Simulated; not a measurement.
Functionals compared on the (011) surface of beta Ga2O3 in its 1x1 cell (cut with top plane 2 O, bottom plane 2 O), outermost plane spacing 0.12 Å in the ideal cut (in the relaxation 4 Ga–O bonds formed; 10 Ga–O bonds broke), in the program (plane waves, PAW). The structure was relaxed with PBE; the other rows are single points on it. Cutoff 420 eV (500 eV for r2SCAN).

Set-up: 90 atoms, Ga36O54, 11.9 Å thick at the start; mesh 4x2x1; 0.025 eV smearing; dipole correction on; all atoms relaxed; symmetry of the start imposed; no spin, no spin-orbit, no U. These notes are the PBE run's.

| functional | gap of the slab on its k-mesh (eV) | highest filled level below the top vacuum level (eV) |
|---|---|---|
| PBE | 1.19 | 6.85 |
| LDA | 1.09 | 7.19 |
| PBEsol | (withheld) | (withheld) |
| RPBE | 1.28 | 6.71 |
| r2SCAN | 1.66 | 7.18 |

Task: Some entries are withheld; supply them.

Result: 
- PBEsol, gap of the slab on its k-mesh (eV): 1.14
- PBEsol, highest filled level below the top vacuum level (eV): 6.90

The program is an electronic-structure code.
